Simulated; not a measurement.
Starting geometry of a relaxation of a model of amorphous silicon carbide (Si₂₄C₄₀), as a machine-learned potential (CHGNet) and a short ab initio anneal left it, thermal displacements included (the thermostat lags, so the frame can be far hotter than the set 300 K). It is a model cell: composition and starting density were chosen by hand, and all elements were melted together.

```yaml
crystal:
  lattice:
    - [8.62484, 0.00000, 0.00000]
    - [0.00000, 8.62484, 0.00000]
    - [0.00000, 0.00000, 8.62484]
  atoms:
    - { symbol: Si, position: [0.68497, 0.39960, 0.61842] }
    - { symbol: Si, position: [0.65557, 0.61358, 0.79267] }
    - { symbol: Si, position: [0.74746, 0.96840, 0.06883] }
    - { symbol: Si, position: [0.57995, 0.70799, 0.28230] }
    - { symbol: Si, position: [0.87313, 0.50676, 0.04920] }
    - { symbol: Si, position: [0.98396, 0.90892, 0.75264] }
    - { symbol: Si, position: [0.68918, 0.77710, 0.59377] }
    - { symbol: Si, position: [0.99763, 0.36275, 0.77770] }
    - { symbol: Si, position: [0.45403, 0.11086, 0.59807] }
    - { symbol: Si, position: [0.56335, 0.06854, 0.33001] }
    - { symbol: Si, position: [0.39465, 0.73505, 0.65980] }
    - { symbol: Si, position: [0.25353, 0.81608, 0.24203] }
    - { symbol: Si, position: [0.02369, 0.79309, 0.15382] }
    - { symbol: Si, position: [0.62754, 0.35830, 0.19651] }
    - { symbol: Si, position: [0.74640, 0.04515, 0.70641] }
    - { symbol: Si, position: [0.14380, 0.68781, 0.89930] }
    - { symbol: Si, position: [0.37432, 0.37633, 0.85116] }
    - { symbol: Si, position: [0.51975, 0.89912, 0.97217] }
    - { symbol: Si, position: [0.89729, 0.57793, 0.32221] }
    - { symbol: Si, position: [0.06092, 0.61674, 0.61056] }
    - { symbol: Si, position: [0.81604, 0.22977, 0.48099] }
    - { symbol: Si, position: [0.16043, 0.24178, 0.42148] }
    - { symbol: Si, position: [0.80276, 0.93261, 0.37875] }
    - { symbol: Si, position: [0.37798, 0.65322, 0.97873] }
    - { symbol: C, position: [0.24637, 0.00011, 0.94960] }
    - { symbol: C, position: [0.55226, 0.08864, 0.81285] }
    - { symbol: C, position: [0.84143, 0.63904, 0.90582] }
    - { symbol: C, position: [0.19334, 0.27523, 0.19511] }
    - { symbol: C, position: [0.35828, 0.22966, 0.19916] }
    - { symbol: C, position: [0.25456, 0.57315, 0.62914] }
    - { symbol: C, position: [0.34880, 0.29757, 0.51562] }
    - { symbol: C, position: [0.34620, 0.97026, 0.08356] }
    - { symbol: C, position: [0.87768, 0.14537, 0.18468] }
    - { symbol: C, position: [0.87999, 0.75613, 0.45012] }
    - { symbol: C, position: [0.96817, 0.46518, 0.49367] }
    - { symbol: C, position: [0.45937, 0.37787, 0.42177] }
    - { symbol: C, position: [0.17280, 0.12889, 0.93782] }
    - { symbol: C, position: [0.39220, 0.66214, 0.18938] }
    - { symbol: C, position: [0.84318, 0.31842, 0.94477] }
    - { symbol: C, position: [0.41643, 0.08783, 0.17839] }
    - { symbol: C, position: [0.52846, 0.67124, 0.49044] }
    - { symbol: C, position: [0.74669, 0.21170, 0.27786] }
    - { symbol: C, position: [0.18766, 0.28253, 0.88398] }
    - { symbol: C, position: [0.10312, 0.23926, 0.06139] }
    - { symbol: C, position: [0.15129, 0.90157, 0.48457] }
    - { symbol: C, position: [0.63644, 0.90213, 0.25994] }
    - { symbol: C, position: [0.55124, 0.25547, 0.84235] }
    - { symbol: C, position: [0.93650, 0.23927, 0.06852] }
    - { symbol: C, position: [0.04314, 0.54401, 0.15295] }
    - { symbol: C, position: [0.18776, 0.46373, 0.19375] }
    - { symbol: C, position: [0.66455, 0.28922, 0.97208] }
    - { symbol: C, position: [0.19599, 0.91172, 0.80083] }
    - { symbol: C, position: [0.90348, 0.81009, 0.97571] }
    - { symbol: C, position: [0.01730, 0.80083, 0.53053] }
    - { symbol: C, position: [0.00310, 0.30907, 0.55384] }
    - { symbol: C, position: [0.72293, 0.56766, 0.21273] }
    - { symbol: C, position: [0.43378, 0.36610, 0.23914] }
    - { symbol: C, position: [0.28091, 0.91750, 0.63407] }
    - { symbol: C, position: [0.97699, 0.02393, 0.29095] }
    - { symbol: C, position: [0.13033, 0.02187, 0.37340] }
    - { symbol: C, position: [0.99713, 0.57989, 0.81519] }
    - { symbol: C, position: [0.36048, 0.42967, 0.62162] }
    - { symbol: C, position: [0.50242, 0.49575, 0.52695] }
    - { symbol: C, position: [0.33609, 0.50695, 0.21408] }
```

Computed with PBE, scalar-relativistic without spin-orbit coupling (plane waves to 420 eV, PAW). Sampling: one k-point at (1/4, 1/4, 1/4); Fermi-Dirac width 0.05 eV; no spin polarisation. The cell may change its shape at fixed volume.

Bonds are counted up to Si-Si 2.56 Å, Si-C 2.18 Å, C-C 1.83 Å.

Task: What does the relaxation do?

Result: The energy falls by 271 meV/atom in 22 steps, and the largest force component goes from 4.43 to 0.015 eV/Å. The calculation finished and met its thresholds. Stress components of up to 6.5 GPa stay. Mean coordination at one set of cut-offs (metal atoms count anions alone where O, N, F or Cl are present): Si 3.71 to 4.00, C 3.58 to 3.70. A later run seeded with moments lost them.

Task: How do the atoms move (Å, apart from the cell's own change and a common shift)?

Result: 
```tsv
atom	dx	dy	dz
Si18	0.05	0.26	-0.91
Si12	0.43	0.32	-0.49
Si24	0.55	-0.37	-0.06
Si16	0.58	-0.06	-0.33
C26	-0.01	0.13	-0.57
Si1	-0.27	-0.06	0.51
C32	0.19	0.19	-0.49
Si6	0.12	0.27	0.40
C49	0.01	0.31	0.32
Si9	-0.33	-0.17	-0.24
Si2	0.26	0.04	0.35
C37	-0.39	-0.12	-0.12
Si11	-0.04	0.24	-0.29
C27	0.32	0.12	0.06
C40	-0.09	0.20	-0.25
C58	-0.16	0.14	-0.24
C45	-0.22	0.16	0.15
Si19	-0.04	-0.07	0.30
C56	0.05	-0.27	0.12
Si7	0.12	-0.17	0.21
C62	-0.07	0.07	0.28
Si15	0.05	-0.14	-0.25
C29	-0.20	0.19	-0.08
C28	-0.18	0.22	0.05
C59	-0.06	-0.23	-0.16
Si10	-0.19	-0.10	-0.18
C33	-0.13	-0.25	-0.02
C43	-0.26	0.01	0.08
C60	-0.24	0.02	0.11
Si3	-0.04	-0.22	-0.14
C52	0.15	-0.19	-0.10
Si13	0.21	0.11	-0.10
C25	0.01	0.04	-0.26
C30	0.11	0.11	0.20
C46	0.16	-0.18	-0.08
C42	-0.13	-0.15	0.16
C54	0.00	0.06	0.24
Si21	-0.13	0.02	0.21
C34	-0.07	0.01	0.23
C41	0.14	-0.15	0.13
C57	-0.05	0.13	0.16
Si4	0.06	-0.19	0.06
C50	-0.06	0.14	0.13
C36	-0.19	0.02	0.07
C63	0.08	-0.09	0.15
Si5	0.04	0.08	0.16
C39	-0.04	-0.14	0.11
C31	-0.13	-0.04	0.11
Si17	-0.05	-0.10	0.12
C35	-0.10	-0.03	0.12
Si14	0.05	-0.10	-0.10
C64	-0.05	0.12	0.07
C47	0.09	0.06	-0.09
C48	-0.09	-0.10	0.02
Si22	-0.09	-0.09	-0.03
C61	0.12	0.00	0.06
C38	0.13	0.01	-0.02
C53	0.07	0.10	-0.04
C44	-0.11	0.03	-0.05
Si23	0.05	-0.04	0.10
Si8	-0.01	-0.04	0.09
C55	-0.08	-0.01	0.03
C51	0.05	-0.07	-0.03
Si20	0.04	-0.01	0.03
```
